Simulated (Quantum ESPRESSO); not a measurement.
Quantum ESPRESSO run on Cu₃Au (Pm-3m, 4 atoms in the cell): self-consistent single point.

Method of the run: LDA (PZ), PSlibrary PAW (LDA) pseudopotentials (plane waves; Quantum ESPRESSO).

```
CELL_PARAMETERS angstrom
      3.80711     0.00000     0.00000
      0.00000     3.80711     0.00000
      0.00000     0.00000     3.80711
ATOMIC_POSITIONS crystal
  Cu 0.00000 0.50000 0.50000
  Cu 0.50000 0.00000 0.50000
  Cu 0.50000 0.50000 0.00000
  Au 0.00000 0.00000 0.00000
```

Reference input (self-consistent single point, DFT, PBE, plane waves, PSlibrary PAW (PBE) pseudopotentials): ecutwfc = 50 Ry; ecutrho = 450 Ry; occupations = smearing; smearing = gaussian; degauss = 0.019992 Ry; potentials = {Cu: Cu.pbe-dn-kjpaw_psl.1.0.0.UPF, Au: Au.pbe-n-kjpaw_psl.1.0.0.UPF}; K_POINTS = automatic 9 9 9 0 0 0; conv_thr = 1e-10 Ry; mixing_beta = 0.3. This run's input differs from it in these lines:

```diff
@@ -12,4 +12,4 @@
   ntyp = 2,
-  ecutwfc = 50,
-  ecutrho = 450,
+  ecutwfc = 55,
+  ecutrho = 495,
   occupations = 'smearing',
@@ -23,4 +23,4 @@
 ATOMIC_SPECIES
-Cu    63.5460  Cu.pbe-dn-kjpaw_psl.1.0.0.UPF
-Au   196.9666  Au.pbe-n-kjpaw_psl.1.0.0.UPF
+Cu    63.5460  Cu.pz-dn-kjpaw_psl.1.0.0.UPF
+Au   196.9666  Au.pz-n-kjpaw_psl.1.0.0.UPF
 CELL_PARAMETERS {angstrom}
```

Log, with long lists cut:

```
     Self-consistent Calculation

     iteration #  1     ecut=    55.00 Ry     beta= 0.30

     Threshold (ethr) on eigenvalues was too large:
     Diagonalizing with lowered threshold

     total energy              =   -1378.13322858 Ry
     estimated scf accuracy    <       0.35119150 Ry

     iteration #  2     ecut=    55.00 Ry     beta= 0.30

     total energy              =   -1378.19687955 Ry
     estimated scf accuracy    <       0.03518627 Ry

     iteration #  3     ecut=    55.00 Ry     beta= 0.30

     total energy              =   -1378.20736708 Ry
     estimated scf accuracy    <       0.00716561 Ry

   [... 11 blocks of this kind left out ...]

     iteration # 15     ecut=    55.00 Ry     beta= 0.30

     total energy              =   -1378.20913796 Ry
     estimated scf accuracy    <          3.9E-10 Ry

     iteration # 16     ecut=    55.00 Ry     beta= 0.30
     End of self-consistent calculation

     the Fermi energy is    12.4392 ev

!    total energy              =   -1378.20913796 Ry
     estimated scf accuracy    <          3.1E-11 Ry
     smearing contrib. (-TS)   =      -0.00266036 Ry
     internal energy E=F+TS    =   -1378.20647760 Ry

     convergence has been achieved in  16 iterations

     Forces acting on atoms (cartesian axes, Ry/au):

     atom    1 type  1   force =     0.00000000    0.00000000    0.00000000
   [... zero for the other atoms too ...]

     Total force =     0.000000     Total SCF correction =     0.000000

          total   stress  (Ry/bohr**3)                   (kbar)     P=     -156.81
  -0.00106595   0.00000000   0.00000000         -156.81        0.00        0.00
   0.00000000  -0.00106595   0.00000000            0.00     -156.81        0.00
   0.00000000   0.00000000  -0.00106595            0.00        0.00     -156.81

   JOB DONE.
```

The run converged in 16 iterations. Against the reference run the pressure goes from -3.50 to -15.68 GPa.

The starting cell comes from a database of computed structures (which also holds hypothetical and non-ambient phases and stackings), without a prior relaxation at this level. Its lattice was rescaled by a random factor within 2.5 % of one. Spin polarisation is off. With a pressure of about -16 GPa the cell is away from its equilibrium volume at this level.

Cost on one core of a shared machine: roughly 70 s.
